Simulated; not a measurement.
Take IrO$_{2}$ in the rutile structure (space group P4_2/mnm, No. 136; a = 4.5293 Å, c = 3.1799 Å) as the base.

Structures relaxed with PBE, PAW, 420 eV (no spin-orbit coupling), earlier PAW set.

Base:

Simulated powder pattern, Mo Kα, λ = 0.71073 Å (kinematic, ideal powder, no thermal factors, no anomalous dispersion; the 14 strongest lines at most, above 2 %, up to 2θ = 40°):

| 2θ (°) | I/Imax (%) | hkl |
|---|---|---|
| 12.74 | 99 | (110) |
| 15.70 | 100 | (101) |
| 18.06 | 31 | (200) |
| 24.01 | 80 | (211) |
| 25.64 | 18 | (220) |
| 25.83 | 9.8 | (002) |
| 28.73 | 20 | (310) |
| 28.90 | 23 | (112) |
| 30.21 | 24 | (301) |
| 31.70 | 14 | (202) |
| 35.42 | 20 | (321) |
| 36.58 | 5.4 | (400) |
| 36.72 | 12 | (222) |
| 39.02 | 16 | (312) |

One thing is altered: every Ir is replaced by Se; the structure is relaxed again.

After the change:

Simulated powder pattern, Mo Kα, λ = 0.71073 Å (kinematic, ideal powder, no thermal factors, no anomalous dispersion; the 14 strongest lines at most, above 2 %, up to 2θ = 40°):

```json
[
 {"2θ (°)": "12.00", "I/Imax (%)": "100", "hkl": "(110)"},
 {"2θ (°)": "15.48", "I/Imax (%)": "71", "hkl": "(101)"},
 {"2θ (°)": "17.00", "I/Imax (%)": "17", "hkl": "(200)"},
 {"2θ (°)": "17.68", "I/Imax (%)": "8.8", "hkl": "(111)"},
 {"2θ (°)": "23.07", "I/Imax (%)": "76", "hkl": "(211)"},
 {"2θ (°)": "24.13", "I/Imax (%)": "21", "hkl": "(220)"},
 {"2θ (°)": "26.03", "I/Imax (%)": "10", "hkl": "(002)"},
 {"2θ (°)": "27.03", "I/Imax (%)": "17", "hkl": "(310)"},
 {"2θ (°)": "28.75", "I/Imax (%)": "18", "hkl": "(112)"},
 {"2θ (°)": "28.80", "I/Imax (%)": "27", "hkl": "(301)"},
 {"2θ (°)": "33.63", "I/Imax (%)": "13", "hkl": "(321)"},
 {"2θ (°)": "35.79", "I/Imax (%)": "11", "hkl": "(222)"},
 {"2θ (°)": "37.88", "I/Imax (%)": "12", "hkl": "(312)"},
 {"2θ (°)": "37.92", "I/Imax (%)": "13", "hkl": "(411)"}
]
```

The indices refer to each structure's own conventional cell; one index is shown for lines that coincide.

Whether these cells are dynamically stable was not tested. As relaxed here, SeO2 is a hypothetical phase, not in the database extracts checked. No Hubbard U is applied, and correlation can decide whether such a compound is a metal. The final runs are not spin-polarised.
